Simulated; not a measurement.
Cost and result by functional for the surface energy of the (110) surface of cubic ZrO2 (a high-symmetry phase, unstable at 0 K and held by its symmetry) in its 1x1 cell (cut with top plane 2 O + Zr, bottom plane 2 O + Zr), outermost plane spacing 1.81 Å in the ideal cut, in the program (plane waves, PAW). Single points on the PBE structure, on one kind of machine; costs are rough ratios of the slab run's core time (references not counted) to the cheapest single point. r2SCAN's cost holds its higher cutoff (500 against 420 eV). Differences are taken against HSE06 for comparison alone: no measured value is at hand, so the table doesn't rank accuracy. HSE06 ran on a coarser k-mesh, which lowers its cost and carries part of its shift.

Model: 21-atom slab, O14Zr7, 10.9 Å thick at the start, 7x5x1 mesh, Fermi-Dirac 0.025 eV, dipole correction, all atoms relaxed; start symmetry kept, larger cells not searched; no spin, no spin-orbit, no U. These notes are the PBE run's.

```tsv
functional	relative cost	surface energy (J/m²)	less HSE06 (J/m²)
LDA	1	1.68	0.22
PBEsol	1	1.45	-0.01
RPBE	1	1.01	-0.45
r2SCAN	2	1.55	0.09
HSE06	10	1.46	0.00
PBE (the relaxed run's value)	–	1.24	-0.22
```

The values span 0.67 J/m², while the single points' costs differ by a factor of roughly 10. Differences are of unrounded values.

The program is a quantum-chemistry and plane-wave code.
